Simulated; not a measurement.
Consider Cu vacancy in chalcopyrite CuGaSe2, charge state -1. The step: a nearby Cu atom hops onto the vacant site; the atom moves 3.82 Å along (0.00, -0.48, -0.24) of the unit cell; the moving atom starts with neighbours Se at 2.42, Se at 2.43, 2 Se at 2.46 Å and ends with Se at 2.40, 2 Se at 2.45, Se at 2.46 Å. DFT values are from the program (plane-wave PAW, 420 eV unless said) in a cell of 64 host sites, spin-restricted, static, with no finite-size correction. The charge state is imposed; whether it is stable for some Fermi level was not computed. Forms of the defect that were not tried may lie lower. For the PBE band: the saddle point's order was not checked.

```tsv
Level	Forward barrier (eV)	Cost of the band or of the saddle's single point
CHGNet universal potential (has no charge state), its own band	0.57	-
PBE, one k-point at (0.250, 0.250, 0.250), band relaxed	0.99	about 110 core-minutes (a rough figure)
PBE, a 2×2×2 k-point mesh shifted by half a step, same geometries	0.98	around 22 core-minutes (rough)
r2SCAN at 500 eV, one k-point at (0.250, 0.250, 0.250), same geometries	___	around 11 core-minutes (rough)
```

Problem. Fill in the missing entries.

Solution. 
- r2SCAN at 500 eV, one k-point at (0.250, 0.250, 0.250), same geometries, Forward barrier (eV): 1.04

The program is a first-principles code.
